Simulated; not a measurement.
Starting structure for a 2x2 cell of the 1x1 (100) surface of cubic SrHfO3 (a high-temperature phase, not the room-temperature one or the 0 K ground state) (cut with top plane O + Sr), relaxed from a rattled start.

```xyz
48
Lattice="8.3001 0.0000 0.0000 0.0000 8.3001 0.0000 0.0000 0.0000 27.5000" Properties=species:S:1:pos:R:3 pbc="T T T"
O      0.0000     0.0000     9.5857
O      0.0000     4.1501     9.5857
O      4.1501     0.0000     9.5857
O      4.1501     4.1501     9.5857
Sr     2.0750     2.0750     9.8591
Sr     2.0750     6.2251     9.8591
Sr     6.2251     2.0750     9.8591
Sr     6.2251     6.2251     9.8591
Hf     0.0000     0.0000    11.6267
Hf     0.0000     4.1501    11.6267
Hf     4.1501     0.0000    11.6267
Hf     4.1501     4.1501    11.6267
O      0.0000     2.0750    11.6682
O      0.0000     6.2251    11.6682
O      4.1501     2.0750    11.6682
O      4.1501     6.2251    11.6682
O      2.0750     0.0000    11.6682
O      2.0750     4.1501    11.6682
O      6.2251     0.0000    11.6682
O      6.2251     4.1501    11.6682
O      0.0027     0.0136    13.7009
O     -0.0554     4.1601    13.7267
O      4.1618     0.0380    13.6676
O      4.1628     4.2113    13.7351
Sr     2.0345     2.1126    13.7627
Sr     2.1198     6.2079    13.6759
Sr     6.2196     2.0527    13.7888
Sr     6.2348     6.1436    13.6902
Hf     0.0442     0.0340    15.8412
Hf    -0.0001     4.1724    15.8967
Hf     4.1939     0.0128    15.8685
Hf     4.1371     4.2029    15.7607
O     -0.0069     2.0767    15.7606
O      0.0166     6.1925    15.8750
O      4.1438     2.1085    15.8928
O      4.1692     6.1813    15.7561
O      2.1627    -0.0056    15.7974
O      2.0822     4.1405    15.8744
O      6.2268     0.0007    15.7961
O      6.2486     4.0984    15.8651
O      0.0762    -0.0762    17.7910
O      0.0308     4.2775    17.8643
O      4.0875     0.0294    17.8723
O      4.1248     4.1327    17.9409
Sr     2.0548     2.0889    17.6321
Sr     2.0328     6.2091    17.5934
Sr     6.2254     2.0188    17.5862
Sr     6.2980     6.2225    17.6382
```

All values below come from PBE (plane waves to 420 eV, PAW).

Slab: 48 atoms, 8.4 Å thick at the start (thin: gaps and levels are the slab's own); k 3x3x1, smearing 0.01 eV, dipole-corrected; 20 atoms held, the rest relaxed; no symmetry held; no spin, no spin-orbit, no U. Held atoms (counted from 1): 1, 2, 3, 4, 5, 6, 7, 8, 9, 10, 11, 12, 13, 14, 15, 16, 17, 18, 19, 20.

Q: Which atoms move most when this structure relaxes, how far, and what energy is gained?

A: the energy falls by 1.76 eV. Moves over a fifth of the largest (Å, atoms counted from 1):

```json
[
 {"atom": "O34", "Δx": "-0.45", "Δy": "0.03", "Δz": "-0.28"},
 {"atom": "O35", "Δx": "-0.43", "Δy": "-0.03", "Δz": "-0.30"},
 {"atom": "O33", "Δx": "0.43", "Δy": "0.00", "Δz": "0.27"},
 {"atom": "O36", "Δx": "0.41", "Δy": "0.04", "Δz": "0.27"},
 {"atom": "O38", "Δx": "-0.01", "Δy": "0.45", "Δz": "-0.05"},
 {"atom": "O37", "Δx": "-0.09", "Δy": "-0.43", "Δz": "0.02"},
 {"atom": "O39", "Δx": "0.00", "Δy": "0.44", "Δz": "0.03"},
 {"atom": "O40", "Δx": "-0.03", "Δy": "-0.39", "Δz": "-0.04"},
 {"atom": "O44", "Δx": "0.00", "Δy": "-0.36", "Δz": "-0.07"},
 {"atom": "O43", "Δx": "0.04", "Δy": "0.34", "Δz": "0.00"},
 {"atom": "O41", "Δx": "-0.10", "Δy": "-0.30", "Δz": "0.08"},
 {"atom": "Sr45", "Δx": "0.26", "Δy": "-0.01", "Δz": "0.07"},
 {"atom": "Sr47", "Δx": "-0.22", "Δy": "0.06", "Δz": "0.12"},
 {"atom": "O42", "Δx": "-0.06", "Δy": "0.25", "Δz": "0.01"},
 {"atom": "O23", "Δx": "0.04", "Δy": "-0.20", "Δz": "0.10"},
 {"atom": "O22", "Δx": "0.11", "Δy": "-0.17", "Δz": "0.04"},
 {"atom": "Sr46", "Δx": "-0.17", "Δy": "0.02", "Δz": "0.11"},
 {"atom": "Sr48", "Δx": "0.17", "Δy": "0.00", "Δz": "0.06"},
 {"atom": "O21", "Δx": "0.05", "Δy": "0.15", "Δz": "0.06"},
 {"atom": "Sr28", "Δx": "-0.14", "Δy": "0.08", "Δz": "0.05"},
 {"atom": "O24", "Δx": "0.04", "Δy": "0.10", "Δz": "0.03"},
 {"atom": "Sr26", "Δx": "-0.07", "Δy": "0.02", "Δz": "0.09"}
]
```

Path of the relaxation:

```
step  E − E_final (eV)  largest force component (eV/Å)
----  ----------------  ------------------------------
1                1.758                           2.627
2                1.216                           0.895
4                0.774                           0.443
5                0.573                           0.467
7                0.031                           0.222
8                0.003                           0.044
10               0.000                           0.024
11               0.000                           0.007
```
